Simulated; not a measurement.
## K2S, response to strain

Consider K₂S in the anti-fluorite structure (space group Fm-3m, No. 225; a = 7.462 Å). Axes: x, y, z lie along the cube axes.

Strains are applied to the cell and any free atomic positions relax.

All numbers come from PBE (PAW; 420 eV plane waves; without spin-orbit coupling).

Notes on the quantities. energy relative to the base: free energy F.

```json
[
 {"case": "base", "energy relative to the base": "0 meV/atom", "smallest direct gap": "2.50 eV", "gap character": "–"},
 {"case": "uniaxial strain ε_zz = −2.50 %", "energy relative to the base": "+2.4 meV/atom", "smallest direct gap": "2.57 eV", "gap character": "indirect, X → Γ"},
 {"case": "uniaxial strain ε_zz = −1.50 %", "energy relative to the base": "+0.9 meV/atom", "smallest direct gap": "2.54 eV", "gap character": "indirect, X → Γ"},
 {"case": "uniaxial strain ε_zz = −1.00 %", "energy relative to the base": "+0.4 meV/atom", "smallest direct gap": "2.53 eV", "gap character": "indirect, X → Γ"},
 {"case": "uniaxial strain ε_zz = −0.50 %", "energy relative to the base": "+0.1 meV/atom", "smallest direct gap": "2.51 eV", "gap character": "indirect, X → Γ"},
 {"case": "uniaxial strain ε_zz = +0.50 %", "energy relative to the base": "+0.1 meV/atom", "smallest direct gap": "2.48 eV", "gap character": "indirect, M → Γ"},
 {"case": "uniaxial strain ε_zz = +1.00 %", "energy relative to the base": "+0.4 meV/atom", "smallest direct gap": "2.46 eV", "gap character": "indirect, M → Γ"},
 {"case": "uniaxial strain ε_zz = +1.50 %", "energy relative to the base": "+0.8 meV/atom", "smallest direct gap": "2.44 eV", "gap character": "indirect, M → Γ"},
 {"case": "uniaxial strain ε_zz = +2.50 %", "energy relative to the base": "+2.2 meV/atom", "smallest direct gap": "2.41 eV", "gap character": "indirect, M → Γ"},
 {"case": "uniaxial strain ε_zz = +3.00 %", "energy relative to the base": "+3.2 meV/atom", "smallest direct gap": "2.39 eV", "gap character": "indirect, M → Γ"}
]
```

Whether these cells are dynamically stable was not tested. k-point labels follow each cell's own Brillouin zone.
